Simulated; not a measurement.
# BaTiO3, element substitutions

Take BaTiO₃ in the cubic perovskite structure (space group Pm-3m, No. 221; a = 3.9940 Å) as the base.

Each row replaces one element on all its sites; cell and atoms are relaxed.

Level of theory: r2SCAN (PAW, no SOC).

```tsv
change	band gap	shortest interatomic distance	density
base	2.17 eV	1.997 Å	6.08 g/cm³
Ti → Hf	4.19 eV	2.089 Å	8.29 g/cm³
Ti → Sc	…	2.089 Å	…
Ti → Zr	3.73 eV	2.102 Å	6.18 g/cm³
```

**Question.** Complete the table.

**Answer.** 
- Ti → Sc, band gap: zero
- Ti → Sc, density: 5.24 g/cm³

The magnetic state is the one reached from the starting moments; the real material's order can differ, and small cells can't hold many antiferromagnetic ones. With Hf present, leaving out spin-orbit coupling can change the band edges. No phonon test of stability was made. For BaScO3 in this form, whether it has been made was not checked. Spin-polarised in the final run: BaScO3; the other runs are not. Many cubic perovskites are stable only at high temperature; tilts and polar distortions were not tested. This is not the structure that BaTiO3 has at room temperature and ambient pressure.
